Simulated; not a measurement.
Worked sum: energy of the reaction between neutral defects in BAs (zinc blende, F-43m)

This concerns the energy of the reaction between neutral defects in BAs (zinc blende, F-43m). Reaction: 64 BAs (zinc blende) → cell A + cell B. The sign is products less reactants.

A: a supercell of 64 sites of BAs (zinc blende, F-43m) with As on a B site (4 As at 2.41 Å); spin state with PBE: run without spin.

B: a supercell of 64 sites of BAs (zinc blende, F-43m) with B on an As site (4 B at 1.83 Å); spin state with PBE: run without spin.

Setting: static, neutral cells (PAW) whose structures rest at the PBE level. The program runs with its default PAW set. Other levels take these structures. The lattices are those relaxed with PBE, so at other levels the solids can be strained, which adds to the spread. Larger cells are relaxed from a start prepared with the learned potential CHGNet, on a coarser mesh till forces fall under 0.03 eV/Å, which some starts already meet. A dispersion term (D3(BJ), or D4 for r2SCAN) was computed beside these levels and is taken off wherever the name lacks it. Cell A has symmetry P-43m within 0.02 Å and got no random move, so less symmetric positions, which may lie lower, weren't tried.

Total energies of the cells in eV, at zero smearing width. They compare only within one column; the weights balance every element.

```
cell               atoms  weight         r2SCAN         PBEsol
-----------------  -----  ------  -------------  -------------
A: BAs:As_B           64      +1  -165386.90687  -163561.38658
B: BAs:B_As           64      +1  -155971.88192  -154241.20242
BAs (zinc blende)     64      −2  -160682.84560  -158904.31446
```

r2SCAN: (-165386.90687) + (-155971.88192) − 2 × (-160682.84560) = 6.902 eV.

PBEsol: (-163561.38658) + (-154241.20242) − 2 × (-158904.31446) = 6.040 eV.

What follows from the r2SCAN value: Per mole of the reaction as written, 6.902 eV × 96.485 = 665.9 kJ.
